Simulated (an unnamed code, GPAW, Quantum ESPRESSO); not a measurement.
YSi3Ir (I4mm, 5 atoms in the cell) computed with different codes at matched settings

Self-consistent single point.

```xyz
5
Lattice="-2.1328 2.1328 4.9972 2.1328 -2.1328 4.9972 2.1328 2.1328 -4.9972" Properties=species:S:1:pos:R:3 pbc="T T T"
Y      0.0000     0.0000     9.9778
Si     0.0000     0.0000     4.1409
Si     2.1328     0.0000     2.6452
Si     0.0000     2.1328     2.6452
Ir     0.0000     0.0000     6.5165
```

Shared settings, as the unnamed code writes them: kpoints.mp_grid.grid = 9 9 9; scf.occupations.method = fermi_dirac; scf.occupations.width = 0.0073 Ry. Potentials and cutoffs stand in the table.

| code | model | pressure (GPa) | largest force (eV/Å) | cutoff |
|---|---|---|---|---|
| unnamed code | LDA (PW92), PAW files made with PBE | -12.37 | 0.394 | 30.9 Ry |
| Quantum ESPRESSO | LDA (PZ), GBRV 1.5 ultrasoft (LDA) pseudopotentials | -12.52 | 0.384 | 40 Ry |
| GPAW | LDA (Perdew-Wang 92), GPAW PAW datasets LDA (gpaw-data 1.0.1) | -12.20 | 0.403 | 600 eV |

Size of the force on each atom (eV/Å): Sizes of forces hide their directions.

```json
[
 {"code": "unnamed code", "Y1": "0.135", "Si2": "0.391", "Si3": "0.325", "Si4": "0.325", "Ir5": "0.394"},
 {"code": "Quantum ESPRESSO", "Y1": "0.135", "Si2": "0.374", "Si3": "0.312", "Si4": "0.312", "Ir5": "0.384"},
 {"code": "GPAW", "Y1": "0.141", "Si2": "0.403", "Si3": "0.318", "Si4": "0.318", "Ir5": "0.372"}
]
```

On the unnamed code's run: spin-orbit coupling is off. Spin polarisation is off.

The spread over the programs that give each value: pressure within 0.32 GPa; largest force within 0.019 eV/Å.

The unnamed code's pressure is given at a fixed set of plane waves, as the other plane-wave codes print theirs. The same LDA comes in different parametrisations, which differ slightly.

The starting cell comes from a database of computed structures (which also holds hypothetical and non-ambient phases and stackings), without a prior relaxation at this level. Its lattice was rescaled by a random factor within 2.5 % of one.

Keys are those of the unnamed code.
